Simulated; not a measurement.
Consider LiCl in the rock salt structure (space group Fm-3m, No. 225; a = 5.064 Å). Axes: x, y, z lie along the cube axes.

Calculations: PBEsol (plane waves to 420 eV, PAW, without spin-orbit coupling).

Before the change:

| Item | Result |
|---|---|
| Valley order | Γ 6.35 eV; L along ⟨111⟩ 6.58 eV; X along ⟨100⟩ 7.78 eV |

The change: a pure shear with ε_xy = ε_yx = 0.0171, atoms relaxed at fixed cell.

Question: Estimate the effect on the valley order and energy relative to the base.

Answer: The valley order (the lowest conduction-band minima on the path, energy above the VBM, named in the base's zone) changes from Γ 6.35 eV; L along ⟨111⟩ 6.58 eV; X along ⟨100⟩ 7.78 eV to Γ 6.23 eV; L along [1-11] 6.38 eV; L along [111] 6.55 eV; X along [001] 7.56 eV; the energy grows by 1.5 meV/atom.

The levels and masses belong to the bands next to the band gap. The cells carry an imposed strain or load. No phonon test of stability was made.

The program is a first-principles code.
